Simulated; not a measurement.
Start of a relaxation of (Sn)7/(CdTe)7 zinc blende (110) superlattice on Sn -3.0% (the substrate's cell is 0.1 % off cubic on its mesh, so the two in-plane strains differ):

```xyz
28
Lattice="4.5691 0.0000 0.0000 0.0000 6.4524 0.0000 0.0000 0.0000 33.5387" Properties=species:S:1:pos:R:3 pbc="T T T"
Sn     0.0000     0.0000     0.0000
Sn     2.2845     1.6131     0.0000
Sn     2.2845     3.2262     2.4047
Sn     0.0000     4.8393     2.4047
Sn     0.0000     0.0000     4.8093
Sn     2.2845     1.6131     4.8093
Sn     2.2845     3.2262     7.2140
Sn     0.0000     4.8393     7.2140
Sn     0.0000     0.0000     9.6186
Sn     2.2845     1.6131     9.6186
Sn     2.2845     3.2262    12.0233
Sn     0.0000     4.8393    12.0233
Sn     0.0000     0.0000    14.4279
Sn     2.2845     1.6131    14.4279
Cd     2.2845     3.2262    16.8236
Te     0.0000     4.8393    16.8236
Cd     0.0000     0.0000    19.2101
Te     2.2845     1.6131    19.2101
Cd     2.2845     3.2262    21.5967
Te     0.0000     4.8393    21.5967
Cd     0.0000     0.0000    23.9833
Te     2.2845     1.6131    23.9833
Cd     2.2845     3.2262    26.3699
Te     0.0000     4.8393    26.3699
Cd     0.0000     0.0000    28.7565
Te     2.2845     1.6131    28.7565
Cd     2.2845     3.2262    31.1431
Te     0.0000     4.8393    31.1431
```

Level of theory: PBE (plane waves to 420 eV, PAW). No spin–orbit coupling. Its k-point mesh 7×5×1, Fermi–Dirac width 0.01 eV.

Held fixed: cell quantities a, b, angles; free forces relaxed under 0.02 eV/Å.

Problem. What does it relax into, and how much energy is released?

Solution. The energy falls by 0.416 eV, and the end has space group Pmm2, which the start had and the run cannot lower.

```xyz
28
Lattice="4.5691 0.0000 0.0000 0.0000 6.4524 0.0000 0.0000 0.0000 33.6218" Properties=species:S:1:pos:R:3 pbc="T T T"
Sn     0.0000    -0.0610     0.1577
Sn     2.2845     1.5905    -0.0747
Sn     2.2845     2.9637     2.4239
Sn     0.0000     4.6376     2.4365
Sn     0.0000    -0.2288     4.8249
Sn     2.2845     1.4435     4.8379
Sn     2.2845     2.9982     7.2318
Sn     0.0000     4.6712     7.2318
Sn     0.0000    -0.2288     9.6388
Sn     2.2845     1.4435     9.6258
Sn     2.2845     2.9637    12.0398
Sn     0.0000     4.6376    12.0271
Sn     0.0000    -0.0610    14.3059
Sn     2.2845     1.5905    14.5384
Cd     2.2845     3.2603    16.7635
Te     0.0000     4.9940    16.8591
Cd     0.0000     0.1801    19.2504
Te     2.2845     1.8446    19.2584
Cd     2.2845     3.3771    21.6601
Te     0.0000     5.0551    21.6369
Cd     0.0000     0.1449    24.0427
Te     2.2845     1.8227    24.0427
Cd     2.2845     3.3771    26.4254
Te     0.0000     5.0551    26.4486
Cd     0.0000     0.1801    28.8351
Te     2.2845     1.8446    28.8270
Cd     2.2845     3.2603    31.3219
Te     0.0000     4.9940    31.2264
```
